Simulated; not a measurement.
## Spinel CdAl₂O₄

All values below come from RPBE (plane waves, PAW).

Numerical settings: plane-wave cutoff 520 eV, 8×8×8 k mesh, Fermi–Dirac smearing 0.01 eV, scalar-relativistic PAW data made under PBE.

Cell (measured lattice):

```yaml
crystal:
  lattice:
    - [0.00000, 4.17750, 4.17750]
    - [4.17750, 0.00000, 4.17750]
    - [4.17750, 4.17750, 0.00000]
  atoms:
    - { symbol: Al, position: [0.62500, 0.12500, 0.62500] }
    - { symbol: Al, position: [0.12500, 0.62500, 0.62500] }
    - { symbol: Al, position: [0.62500, 0.62500, 0.12500] }
    - { symbol: Al, position: [0.62500, 0.62500, 0.62500] }
    - { symbol: Cd, position: [0.00000, 0.00000, 0.00000] }
    - { symbol: Cd, position: [0.25000, 0.25000, 0.25000] }
    - { symbol: O, position: [0.39487, 0.81539, 0.39487] }
    - { symbol: O, position: [0.43461, 0.85513, 0.85513] }
    - { symbol: O, position: [0.39487, 0.39487, 0.81539] }
    - { symbol: O, position: [0.85513, 0.43461, 0.85513] }
    - { symbol: O, position: [0.39487, 0.39487, 0.39487] }
    - { symbol: O, position: [0.85513, 0.85513, 0.85513] }
    - { symbol: O, position: [0.81539, 0.39487, 0.39487] }
    - { symbol: O, position: [0.85513, 0.85513, 0.43461] }
```

```json
{
 "band_gap": "3.00 eV"
}
```

Note: the published cell lies under more than 10 GPa at this level: another phase or state, or a fault of the cell, is possible; cell and atoms aren't relaxed at this level (pressure 12.0 GPa).

Spin–orbit coupling is not included.

Computing time: about 40 core-seconds (a rough figure).
